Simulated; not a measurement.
Start of a relaxation of Ir-slab on TiC(111), Ti-ended-slab (a run towards one local minimum of the spacing) (layers strained to one cell):

```yaml
crystal:
  lattice:
    - [5.30483, 0.00000, 0.00000]
    - [-2.65242, 4.59412, 0.00000]
    - [0.00000, 0.00000, 34.67800]
  atoms:
    - { symbol: Ti, position: [0.33333, 0.33333, 0.25953] }
    - { symbol: Ti, position: [0.66667, 0.00000, 0.25953] }
    - { symbol: Ti, position: [0.00000, 0.66667, 0.25953] }
    - { symbol: C, position: [0.33333, 0.00000, 0.29541] }
    - { symbol: C, position: [0.66667, 0.66667, 0.29541] }
    - { symbol: C, position: [0.00000, 0.33333, 0.29541] }
    - { symbol: Ti, position: [0.00000, 0.00000, 0.33129] }
    - { symbol: Ti, position: [0.33333, 0.66667, 0.33129] }
    - { symbol: Ti, position: [0.66667, 0.33333, 0.33129] }
    - { symbol: C, position: [0.33333, 0.33333, 0.36717] }
    - { symbol: C, position: [0.66667, 0.00000, 0.36717] }
    - { symbol: C, position: [0.00000, 0.66667, 0.36717] }
    - { symbol: Ti, position: [0.33333, 0.00000, 0.40305] }
    - { symbol: Ti, position: [0.66667, 0.66667, 0.40305] }
    - { symbol: Ti, position: [0.00000, 0.33333, 0.40305] }
    - { symbol: C, position: [0.00000, 0.00000, 0.43892] }
    - { symbol: C, position: [0.33333, 0.66667, 0.43892] }
    - { symbol: C, position: [0.66667, 0.33333, 0.43892] }
    - { symbol: Ti, position: [0.33333, 0.33333, 0.47480] }
    - { symbol: Ti, position: [0.66667, 0.00000, 0.47480] }
    - { symbol: Ti, position: [0.00000, 0.66667, 0.47480] }
    - { symbol: Ir, position: [0.00000, 0.00000, 0.54869] }
    - { symbol: Ir, position: [0.00000, 0.50000, 0.54869] }
    - { symbol: Ir, position: [0.50000, 0.00000, 0.54869] }
    - { symbol: Ir, position: [0.50000, 0.50000, 0.54869] }
    - { symbol: Ir, position: [0.83333, 0.66667, 0.61262] }
    - { symbol: Ir, position: [0.83333, 0.16667, 0.61262] }
    - { symbol: Ir, position: [0.33333, 0.66667, 0.61262] }
    - { symbol: Ir, position: [0.33333, 0.16667, 0.61262] }
    - { symbol: Ir, position: [0.66667, 0.83333, 0.67655] }
    - { symbol: Ir, position: [0.66667, 0.33333, 0.67655] }
    - { symbol: Ir, position: [0.16667, 0.83333, 0.67655] }
    - { symbol: Ir, position: [0.16667, 0.33333, 0.67655] }
    - { symbol: Ir, position: [0.00000, 0.00000, 0.74048] }
    - { symbol: Ir, position: [0.00000, 0.50000, 0.74048] }
    - { symbol: Ir, position: [0.50000, 0.00000, 0.74048] }
    - { symbol: Ir, position: [0.50000, 0.50000, 0.74048] }
```

These are PBE+D3(BJ) (plane waves to 420 eV, PAW) values and carry that method's errors. Spin–orbit coupling is left out; the runs are not spin-polarised. Its k-point mesh 7×7×1, Fermi–Dirac width 0.05 eV. A dipole correction is on.

Held fixed: the whole cell; x and y of atoms 30, 31, 32, 33, 34, 35, 36, 37 are held; free forces relaxed under 0.02 eV/Å.

### Question
What does it relax into, and how much energy is released?

### Answer
The energy falls by 2.305 eV, and the end has space group P3, which the start had and the run cannot lower; the largest move of an atom within the cell is 0.326 Å (Ti3).

```yaml
crystal:
  lattice:
    - [5.30483, 0.00000, 0.00000]
    - [-2.65242, 4.59412, 0.00000]
    - [0.00000, 0.00000, 34.67800]
  atoms:
    - { symbol: Ti, position: [0.33335, 0.33337, 0.26893] }
    - { symbol: Ti, position: [0.66663, 0.99998, 0.26893] }
    - { symbol: Ti, position: [0.00002, 0.66665, 0.26893] }
    - { symbol: C, position: [0.33323, 0.00001, 0.29809] }
    - { symbol: C, position: [0.66678, 0.66677, 0.29809] }
    - { symbol: C, position: [0.99999, 0.33322, 0.29809] }
    - { symbol: Ti, position: [0.00000, 0.00000, 0.33753] }
    - { symbol: Ti, position: [0.33333, 0.66667, 0.33751] }
    - { symbol: Ti, position: [0.66667, 0.33333, 0.33749] }
    - { symbol: C, position: [0.33316, 0.33317, 0.37157] }
    - { symbol: C, position: [0.66683, 0.99998, 0.37157] }
    - { symbol: C, position: [0.00002, 0.66684, 0.37157] }
    - { symbol: Ti, position: [0.33497, 0.99999, 0.40612] }
    - { symbol: Ti, position: [0.66502, 0.66503, 0.40612] }
    - { symbol: Ti, position: [0.00001, 0.33498, 0.40612] }
    - { symbol: C, position: [0.00000, 0.00000, 0.44285] }
    - { symbol: C, position: [0.33333, 0.66667, 0.44450] }
    - { symbol: C, position: [0.66667, 0.33333, 0.44436] }
    - { symbol: Ti, position: [0.32602, 0.32531, 0.47526] }
    - { symbol: Ti, position: [0.67469, 0.00071, 0.47526] }
    - { symbol: Ti, position: [0.99929, 0.67398, 0.47526] }
    - { symbol: Ir, position: [0.00000, 0.00000, 0.54044] }
    - { symbol: Ir, position: [0.00125, 0.49070, 0.54137] }
    - { symbol: Ir, position: [0.48945, 0.99875, 0.54137] }
    - { symbol: Ir, position: [0.50930, 0.51055, 0.54137] }
    - { symbol: Ir, position: [0.83755, 0.66722, 0.60707] }
    - { symbol: Ir, position: [0.82967, 0.16245, 0.60707] }
    - { symbol: Ir, position: [0.33333, 0.66667, 0.60682] }
    - { symbol: Ir, position: [0.33278, 0.17033, 0.60707] }
    - { symbol: Ir, position: [0.66667, 0.83333, 0.67144] }
    - { symbol: Ir, position: [0.66667, 0.33333, 0.67115] }
    - { symbol: Ir, position: [0.16667, 0.83333, 0.67144] }
    - { symbol: Ir, position: [0.16667, 0.33333, 0.67144] }
    - { symbol: Ir, position: [0.00000, 0.00000, 0.73553] }
    - { symbol: Ir, position: [0.00000, 0.50000, 0.73536] }
    - { symbol: Ir, position: [0.50000, 0.00000, 0.73536] }
    - { symbol: Ir, position: [0.50000, 0.50000, 0.73536] }
```
